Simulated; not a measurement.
A structure of (PbS)7/(PbSe)7 rock salt (110) superlattice on PbS off equilibrium:

```
CELL_PARAMETERS angstrom
      4.24939     0.00000     0.00000
      0.00000     6.00528     0.00000
      0.00000     0.00000    30.63069
ATOMIC_POSITIONS crystal
  Pb 0.00000 0.00000 0.00000
  S  0.00000 0.50000 0.00000
  Pb 0.50000 0.50000 0.06937
  S  0.50000 0.00000 0.06937
  Pb 0.00000 0.00000 0.13873
  S  0.00000 0.50000 0.13873
  Pb 0.50000 0.50000 0.20809
  S  0.50000 0.00000 0.20809
  Pb 0.00000 0.00000 0.27746
  S  0.00000 0.50000 0.27746
  Pb 0.50000 0.50000 0.34682
  S  0.50000 0.00000 0.34682
  Pb 0.00000 0.00000 0.41619
  S  0.00000 0.50000 0.41619
  Pb 0.50000 0.50000 0.48762
  Se 0.50000 0.00000 0.48762
  Pb 0.00000 0.00000 0.56111
  Se 0.00000 0.50000 0.56111
  Pb 0.50000 0.50000 0.63460
  Se 0.50000 0.00000 0.63460
  Pb 0.00000 0.00000 0.70810
  Se 0.00000 0.50000 0.70810
  Pb 0.50000 0.50000 0.78159
  Se 0.50000 0.00000 0.78159
  Pb 0.00000 0.00000 0.85508
  Se 0.00000 0.50000 0.85508
  Pb 0.50000 0.50000 0.92857
  Se 0.50000 0.00000 0.92857
```

Computed with PBE (plane waves to 420 eV, PAW). Spin–orbit coupling is left out. Its k-point mesh 7×5×1, Fermi–Dirac width 0.01 eV.

Q: What forces act on the atoms (eV/Å, in the order given), and what is the pressure?

A: 
```json
[
 {"atom": "Pb1", "Fx": "0.000", "Fy": "0.000", "Fz": "0.207"},
 {"atom": "S2", "Fx": "0.000", "Fy": "0.000", "Fz": "-0.124"},
 {"atom": "Pb3", "Fx": "0.000", "Fy": "0.000", "Fz": "-0.040"},
 {"atom": "S4", "Fx": "0.000", "Fy": "0.000", "Fz": "0.000"},
 {"atom": "Pb5", "Fx": "0.000", "Fy": "0.000", "Fz": "-0.005"},
 {"atom": "S6", "Fx": "0.000", "Fy": "0.000", "Fz": "0.004"},
 {"atom": "Pb7", "Fx": "0.000", "Fy": "0.000", "Fz": "0.000"},
 {"atom": "S8", "Fx": "0.000", "Fy": "0.000", "Fz": "0.000"},
 {"atom": "Pb9", "Fx": "0.000", "Fy": "0.000", "Fz": "0.005"},
 {"atom": "S10", "Fx": "0.000", "Fy": "0.000", "Fz": "-0.004"},
 {"atom": "Pb11", "Fx": "0.000", "Fy": "0.000", "Fz": "0.040"},
 {"atom": "S12", "Fx": "0.000", "Fy": "0.000", "Fz": "0.000"},
 {"atom": "Pb13", "Fx": "0.000", "Fy": "0.000", "Fz": "-0.207"},
 {"atom": "S14", "Fx": "0.000", "Fy": "0.000", "Fz": "0.124"},
 {"atom": "Pb15", "Fx": "0.000", "Fy": "0.000", "Fz": "-0.180"},
 {"atom": "Se16", "Fx": "0.000", "Fy": "0.000", "Fz": "0.147"},
 {"atom": "Pb17", "Fx": "0.000", "Fy": "0.000", "Fz": "0.032"},
 {"atom": "Se18", "Fx": "0.000", "Fy": "0.000", "Fz": "-0.003"},
 {"atom": "Pb19", "Fx": "0.000", "Fy": "0.000", "Fz": "0.006"},
 {"atom": "Se20", "Fx": "0.000", "Fy": "0.000", "Fz": "-0.003"},
 {"atom": "Pb21", "Fx": "0.000", "Fy": "0.000", "Fz": "0.000"},
 {"atom": "Se22", "Fx": "0.000", "Fy": "0.000", "Fz": "0.000"},
 {"atom": "Pb23", "Fx": "0.000", "Fy": "0.000", "Fz": "-0.006"},
 {"atom": "Se24", "Fx": "0.000", "Fy": "0.000", "Fz": "0.003"},
 {"atom": "Pb25", "Fx": "0.000", "Fy": "0.000", "Fz": "-0.032"},
 {"atom": "Se26", "Fx": "0.000", "Fy": "0.000", "Fz": "0.003"},
 {"atom": "Pb27", "Fx": "0.000", "Fy": "0.000", "Fz": "0.180"},
 {"atom": "Se28", "Fx": "0.000", "Fy": "0.000", "Fz": "-0.147"}
]
```

Pressure: 1.25 GPa.
